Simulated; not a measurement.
HfTiO4: pressure series

Start from HfTiO$_{4}$ (space group P2_12_12, No. 18; a = 4.699 Å, b = 5.066 Å, c = 5.619 Å; a cell from a computed database, its experimental status unchecked).

Cell and atoms are relaxed at each pressure.

Level of theory: PBEsol, PAW, 420 eV (no spin-orbit coupling).

| pressure (GPa) | band gap (eV) |
|---|---|
| -2 | 2.69 |
| -1 | 2.71 |
| 0 | 2.73 |
| 0.3 | ? |
| 0.7 | 2.74 |
| 1.5 | 2.76 |
| 3 | 2.79 |
| 5 | 2.83 |
| 10 | 2.91 |

### Question
Fit E_g = E₀ + αP + βP² to the rows shown and predict the withheld row.

### Answer
Least squares on the printed values gives E₀ = 2.73 eV, α = 20.6 meV/GPa, β = -0.25 meV/GPa² (largest residual 0.00 eV); this predicts 2.74 eV, and the run gives 2.74 eV, in agreement.

With Hf present, leaving out spin-orbit coupling can change the band edges. Load acts through the strain it causes; cell and atoms are relaxed under it. No phonon test of stability was made. No other phases were tried under pressure. All final runs are without spin polarisation.
